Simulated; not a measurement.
Defect migration in CaBr2 (Pnnm): Br vacancy, charge state +1. All values below come from PBE, PAW (plane waves to 420 eV).

48-site cell at the relaxed PBE lattice, the Γ point alone, smearing 0.01 eV, spin-restricted, no finite-size correction. Energies are static. The charge state is imposed; whether it is stable for some Fermi level was not computed. Forms of the defect that were not tried may lie lower.

Barriers: single points on a 2×2×2 k-point mesh shifted by half a step at the bands' geometries (they differ from the bands' own by up to 0.08 eV, and are uncertain by about as much).

Relaxed starting cell (atoms counted from 1):

```
Ca16Br31
1.0
   13.41459     0.00000     0.00000
    0.00000    13.92358     0.00000
    0.00000     0.00000     8.78043
Ca Br
16 31
Direct
  0.98558   0.98171   0.00118
  0.00162   0.00097   0.50119
  0.99652   0.50274   0.00122
  0.99989   0.49797   0.50120
  0.49955   0.99941   0.00123
  0.49699   0.00157   0.50127
  0.49889   0.50278   0.00120
  0.50568   0.50732   0.50116
  0.26312   0.26093   0.27140
  0.26294   0.26076   0.73092
  0.24945   0.74976   0.25093
  0.24955   0.74980   0.75150
  0.74891   0.25134   0.25036
  0.74899   0.25150   0.75205
  0.74639   0.74938   0.25408
  0.74628   0.74922   0.74834
  0.14339   0.16912   0.50098
  0.13612   0.66538   0.00115
  0.13642   0.66471   0.50128
  0.63802   0.16396   0.00110
  0.64141   0.16094   0.50129
  0.63449   0.66665   0.00131
  0.63164   0.67303   0.50114
  0.35312   0.33138   0.00106
  0.38606   0.33119   0.50135
  0.36302   0.83335   0.00129
  0.35914   0.83742   0.50115
  0.86095   0.33739   0.00131
  0.86056   0.33517   0.50109
  0.86205   0.82155   0.00112
  0.85945   0.84104   0.50132
  0.38066   0.08636   0.24692
  0.38059   0.08627   0.75558
  0.38304   0.58080   0.25283
  0.38316   0.58092   0.74955
  0.90197   0.09451   0.24399
  0.90224   0.09478   0.75841
  0.88725   0.58536   0.25516
  0.88716   0.58523   0.74727
  0.10897   0.40607   0.24727
  0.10889   0.40598   0.75515
  0.11597   0.92231   0.24497
  0.11600   0.92234   0.75739
  0.61099   0.41627   0.24906
  0.61108   0.41638   0.75331
  0.61107   0.91732   0.25201
  0.61102   0.91725   0.75047
```
Cell charge +1.

End state 1 differs by these moves (Å; atoms that move under 0.08 Å are left out):

```json
[
 {"atom": "1", "element": "Ca", "Δx": "0.36", "Δy": "0.13", "Δz": "0.18"},
 {"atom": "2", "element": "Ca", "Δx": "0.15", "Δy": "-0.14", "Δz": "-0.18"},
 {"atom": "8", "element": "Ca", "Δx": "-0.13", "Δy": "-0.07", "Δz": "-0.03"},
 {"atom": "9", "element": "Ca", "Δx": "-0.22", "Δy": "-0.15", "Δz": "-0.18"},
 {"atom": "10", "element": "Ca", "Δx": "-0.18", "Δy": "-0.11", "Δz": "0.18"},
 {"atom": "11", "element": "Ca", "Δx": "0.08", "Δy": "-0.07", "Δz": "0.00"},
 {"atom": "14", "element": "Ca", "Δx": "-0.18", "Δy": "0.26", "Δz": "-0.01"},
 {"atom": "15", "element": "Ca", "Δx": "0.04", "Δy": "0.06", "Δz": "-0.03"},
 {"atom": "17", "element": "Br", "Δx": "-0.17", "Δy": "-0.05", "Δz": "0.04"},
 {"atom": "18", "element": "Br", "Δx": "-0.04", "Δy": "0.08", "Δz": "0.01"},
 {"atom": "19", "element": "Br", "Δx": "-0.05", "Δy": "0.09", "Δz": "-0.02"},
 {"atom": "20", "element": "Br", "Δx": "0.19", "Δy": "-0.09", "Δz": "-0.07"},
 {"atom": "21", "element": "Br", "Δx": "0.14", "Δy": "-0.05", "Δz": "0.06"},
 {"atom": "23", "element": "Br", "Δx": "0.07", "Δy": "-0.09", "Δz": "-0.04"},
 {"atom": "24", "element": "Br", "Δx": "0.10", "Δy": "0.05", "Δz": "0.00"},
 {"atom": "25", "element": "Br", "Δx": "-0.34", "Δy": "0.05", "Δz": "-0.01"},
 {"atom": "28", "element": "Br", "Δx": "0.07", "Δy": "-0.11", "Δz": "-0.06"},
 {"atom": "29", "element": "Br", "Δx": "0.07", "Δy": "-0.08", "Δz": "0.05"},
 {"atom": "30", "element": "Br", "Δx": "-0.04", "Δy": "0.34", "Δz": "-0.04"},
 {"atom": "32", "element": "Br", "Δx": "0.14", "Δy": "0.07", "Δz": "0.03"},
 {"atom": "33", "element": "Br", "Δx": "0.10", "Δy": "0.02", "Δz": "-0.04"},
 {"atom": "36", "element": "Br", "Δx": "-0.12", "Δy": "-0.16", "Δz": "0.06"},
 {"atom": "37", "element": "Br", "Δx": "3.06", "Δy": "0.99", "Δz": "2.09"},
 {"atom": "40", "element": "Br", "Δx": "0.00", "Δy": "0.12", "Δz": "0.03"},
 {"atom": "41", "element": "Br", "Δx": "0.05", "Δy": "0.18", "Δz": "-0.04"},
 {"atom": "42", "element": "Br", "Δx": "0.27", "Δy": "-0.02", "Δz": "0.05"},
 {"atom": "43", "element": "Br", "Δx": "-0.18", "Δy": "-0.02", "Δz": "-0.06"},
 {"atom": "45", "element": "Br", "Δx": "0.01", "Δy": "0.20", "Δz": "-0.02"}
]
```

Q: Give the forward and backward barriers to end state 1 at the level PBE, PAW.

A: forward 0.38 eV, backward 0.38 eV; at the saddle point atom 37 has neighbours Ca at 2.79, Ca at 2.95 Å. The saddle point's order was not checked.

End state 2 differs by these moves (Å; atoms that move under 0.08 Å are left out):

```json
[
 {"atom": "1", "element": "Ca", "Δx": "0.17", "Δy": "0.27", "Δz": "-0.01"},
 {"atom": "3", "element": "Ca", "Δx": "-0.16", "Δy": "0.13", "Δz": "0.17"},
 {"atom": "4", "element": "Ca", "Δx": "-0.20", "Δy": "0.19", "Δz": "-0.18"},
 {"atom": "8", "element": "Ca", "Δx": "-0.09", "Δy": "-0.07", "Δz": "0.01"},
 {"atom": "9", "element": "Ca", "Δx": "-0.23", "Δy": "-0.12", "Δz": "-0.18"},
 {"atom": "10", "element": "Ca", "Δx": "-0.01", "Δy": "-0.39", "Δz": "0.18"},
 {"atom": "15", "element": "Ca", "Δx": "-0.06", "Δy": "0.12", "Δz": "-0.03"},
 {"atom": "17", "element": "Br", "Δx": "-0.16", "Δy": "0.06", "Δz": "0.05"},
 {"atom": "18", "element": "Br", "Δx": "0.04", "Δy": "-0.12", "Δz": "-0.04"},
 {"atom": "19", "element": "Br", "Δx": "0.03", "Δy": "-0.11", "Δz": "0.03"},
 {"atom": "21", "element": "Br", "Δx": "-0.06", "Δy": "0.10", "Δz": "-0.01"},
 {"atom": "23", "element": "Br", "Δx": "0.07", "Δy": "-0.08", "Δz": "0.02"},
 {"atom": "24", "element": "Br", "Δx": "-0.10", "Δy": "0.20", "Δz": "-0.06"},
 {"atom": "25", "element": "Br", "Δx": "-0.54", "Δy": "0.20", "Δz": "0.06"},
 {"atom": "28", "element": "Br", "Δx": "0.08", "Δy": "0.00", "Δz": "-0.04"},
 {"atom": "29", "element": "Br", "Δx": "0.09", "Δy": "0.03", "Δz": "0.04"},
 {"atom": "30", "element": "Br", "Δx": "0.04", "Δy": "0.14", "Δz": "0.01"},
 {"atom": "31", "element": "Br", "Δx": "0.07", "Δy": "-0.13", "Δz": "-0.02"},
 {"atom": "32", "element": "Br", "Δx": "0.10", "Δy": "0.08", "Δz": "0.04"},
 {"atom": "33", "element": "Br", "Δx": "0.07", "Δy": "-0.19", "Δz": "-0.04"},
 {"atom": "34", "element": "Br", "Δx": "0.06", "Δy": "0.08", "Δz": "-0.02"},
 {"atom": "35", "element": "Br", "Δx": "0.05", "Δy": "0.10", "Δz": "0.01"},
 {"atom": "36", "element": "Br", "Δx": "-0.18", "Δy": "-0.08", "Δz": "0.06"},
 {"atom": "37", "element": "Br", "Δx": "-0.23", "Δy": "-0.14", "Δz": "-0.07"},
 {"atom": "38", "element": "Br", "Δx": "-0.34", "Δy": "-0.04", "Δz": "-0.04"},
 {"atom": "39", "element": "Br", "Δx": "0.10", "Δy": "-0.04", "Δz": "0.03"},
 {"atom": "40", "element": "Br", "Δx": "-0.06", "Δy": "0.20", "Δz": "0.03"},
 {"atom": "41", "element": "Br", "Δx": "0.31", "Δy": "-3.24", "Δz": "2.10"},
 {"atom": "42", "element": "Br", "Δx": "-0.06", "Δy": "-0.09", "Δz": "0.05"},
 {"atom": "43", "element": "Br", "Δx": "-0.06", "Δy": "-0.08", "Δz": "-0.06"},
 {"atom": "44", "element": "Br", "Δx": "-0.06", "Δy": "-0.06", "Δz": "0.02"},
 {"atom": "46", "element": "Br", "Δx": "0.07", "Δy": "0.09", "Δz": "-0.01"}
]
```

Q: Give the forward and backward barriers to end state 2 at the level PBE, PAW.

A: forward 0.41 eV, backward 0.41 eV; at the saddle point atom 41 has neighbours Ca at 2.78, Ca at 2.93 Å. The saddle point's order was not checked.

End state 3 differs by these moves (Å; atoms that move under 0.08 Å are left out):

```tsv
atom	element	Δx	Δy	Δz
1	Ca	0.22	0.23	0.00
3	Ca	0.22	0.23	0.00
6	Ca	-0.06	-0.11	0.00
8	Ca	-0.06	-0.11	0.00
9	Ca	-0.19	-0.16	-0.18
10	Ca	-0.18	-0.16	0.19
13	Ca	-0.19	-0.16	0.18
14	Ca	-0.18	-0.16	-0.19
17	Br	-0.08	-0.05	0.00
18	Br	0.00	0.19	0.00
20	Br	0.09	0.08	0.00
21	Br	-0.39	0.12	0.00
23	Br	0.10	-0.14	0.00
24	Br	0.09	0.08	0.00
25	Br	-0.39	0.12	0.00
27	Br	0.10	-0.14	0.00
28	Br	3.71	-2.42	0.00
29	Br	-0.08	-0.05	0.00
30	Br	0.00	0.19	0.00
32	Br	0.09	-0.03	0.02
33	Br	0.09	-0.03	-0.02
36	Br	-0.17	0.00	0.03
37	Br	-0.17	0.00	-0.03
38	Br	-0.07	-0.10	-0.09
39	Br	-0.07	-0.09	0.09
40	Br	-0.17	0.00	-0.03
41	Br	-0.17	0.00	0.03
42	Br	-0.07	-0.10	0.09
43	Br	-0.07	-0.09	-0.09
44	Br	0.09	-0.03	-0.02
45	Br	0.09	-0.03	0.02
```

Q: Predict the forward and backward barriers to end state 3 from PBE, PAW.

A: forward 0.90 eV, backward 0.90 eV; at the saddle point atom 28 has neighbours Ca at 3.20, Ca at 3.26 Å. The saddle point's order was not checked, and it lies on a symmetry element of the cell, where a band can be held.

End state 4 differs by these moves (Å; atoms that move under 0.08 Å are left out):

```csv
atom,element,Δx,Δy,Δz
1,Ca,0.19,0.25,0.00
2,Ca,-0.12,-0.09,0.00
7,Ca,0.19,0.25,0.00
8,Ca,-0.12,-0.09,0.00
9,Ca,-0.37,-0.27,0.00
10,Ca,-0.37,-0.27,0.00
15,Ca,0.07,0.05,0.00
16,Ca,0.08,0.05,0.00
17,Br,-0.42,0.03,0.00
21,Br,-0.05,0.08,0.00
22,Br,0.02,0.19,0.00
23,Br,0.10,-0.17,0.00
24,Br,-2.79,-2.24,0.00
25,Br,-0.42,0.03,0.00
29,Br,-0.05,0.08,0.00
30,Br,0.02,0.19,0.00
31,Br,0.10,-0.17,0.00
32,Br,0.12,0.14,0.00
33,Br,0.12,0.14,0.00
36,Br,-0.20,-0.12,0.04
37,Br,-0.20,-0.13,-0.04
40,Br,0.12,0.14,0.00
41,Br,0.12,0.14,0.00
44,Br,-0.20,-0.12,-0.04
45,Br,-0.20,-0.13,0.04
```

Q: Predict the forward and backward barriers to end state 4 from PBE, PAW.

A: forward 0.67 eV, backward 0.67 eV; at the saddle point atom 24 has neighbours 2 Ca at 2.60 Å. The saddle point's order was not checked, and it lies on a symmetry element of the cell, where a band can be held.
